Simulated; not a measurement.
CdS: energy against volume

CdS (zinc blende, F-43m, 24.696 Å³/atom and stress up to 0.01 GPa in the relaxed cell, cube axes along x, y and z) under an equal strain ε along all three axes. PBEsol in a plane-wave DFT program (PAW, default set), 420 eV, 10×10×10 Γ-centred mesh, Fermi-Dirac smearing 0.05 eV; ions are relaxed, or left where forces stay under 0.02 eV/Å, within the symmetry of each cell.

Here V stands for volume and E for E less E0.

```csv
volume (Å³/atom),E less E0 (meV/atom),pressure (GPa)
22.539,?,?
23.244,18.37,4.28
23.601,10.15,3.10
23.963,4.44,1.99
24.328,1.09,0.96
24.696,0.00,0.00
25.068,1.04,-0.89
25.444,4.10,-1.71
25.824,9.07,-2.47
26.208,15.85,-3.18
```

### Question
Fit E against V with the third-order Birch-Murnaghan form, a cubic in V^(-2/3), and predict the withheld value at V = 22.539.

### Answer
With u = V^(-2/3) - 0.1180, the rows have u = 0.0047796, 0.0035383, 0.0023111, 0.0011047, -0.0000814, -0.0012509, -0.0024039, -0.0035407, -0.0046615. Least squares gives E = 0.009 + 130.0·u + 766578·u² + 2064444·u³. Residuals (row less fit): 0.002, -0.008, 0.011, -0.001, -0.003, -0.002, 0.002, 0.003, -0.001; standard error 0.006 (degrees of freedom: 5). Its minimum lies at u = -0.0000848, so V0 = (0.1179152)^(-3/2) = 24.70. There d²E/du² = 1532000 and d³E/du³ = 1.239e7, so B0 = (4/9) × 24.70^(-7/3) × 1532000 × 0.160218 = 61.4 GPa (the last factor turns the table's units into GPa). At the withheld row, u = 0.0073267, so E = 0.009 + 130.0 × 0.0073267 + 766578 × 0.0073267² + 2064444 × 0.0073267³ = 42.924 meV/atom. The calculation gives 42.86 meV/atom, 0.064 meV/atom below the prediction (0.1 % of the range of E in the table). The row lies outside the fitted rows, so this is an extrapolation. From the scatter of the fitted rows alone, a prediction at this place has a standard error of 0.031 meV/atom, so the miss is 2.1 times that.

Other structures, which can take over under pressure, weren't tried. The same form fitted to the pressure column gives B0' = 4.6. CdS is here a metastable form; wurtzite is the usual one. Rows are the converged runs of the series near zero and its far end; series whose fitted rows scatter by over a few per cent of the range, as at a crossing or softening among them, aren't shown in this form.
